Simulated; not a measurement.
The reference is HgTe in the zinc blende structure (space group F-43m, No. 216; a = 6.5098 Å).

The other end (x = 1) is HgSb in the zinc blende structure (space group F-43m, No. 216; a hypothetical phase, not in the database extracts checked): 32.75 Å³/atom, gap zero; this end may not be an ambient phase.

Calculations: PBEsol (PAW; 420 eV plane waves; without spin-orbit coupling).

For the base:

The volume per atom is 34.48 Å³.

Modification: Sb replaces 75.0 % of the Te, ordered in a cell of 8 atoms (starting symmetry P-43m) and fully relaxed.

Starting cell:

```
CELL_PARAMETERS angstrom
     -6.42669     0.00000     0.00000
      0.00000    -6.42669     0.00000
      0.00000     0.00000     6.42669
ATOMIC_POSITIONS crystal
  Te 0.25000 0.25000 0.75000
  Sb 0.75000 0.25000 0.25000
  Sb 0.25000 0.75000 0.25000
  Sb 0.75000 0.75000 0.75000
  Hg 0.00000 0.00000 0.00000
  Hg 0.50000 0.00000 0.50000
  Hg 0.00000 0.50000 0.50000
  Hg 0.50000 0.50000 0.00000
```

Task: How does this affect the mean first-shell distances and volume per atom?

Result: The mean first-shell distances amounts to Te–Hg 2.813 Å (end compound 2.819 Å), Sb–Hg 2.773 Å (end compound 2.771 Å); the volume per atom drops by 1.288 Å³ (34.48 Å³ → 33.20 Å³).

These are small ordered cells, not random alloys; other orderings at the same x differ. Spin-orbit coupling, missing from the scalar runs, can matter with Hg and Te. No phonon test of stability was made. All final runs are without spin polarisation. An odd electron count without spin: Hg4Sb3Te and HgSb. HgTe is a zero-gap semimetal in reality too.
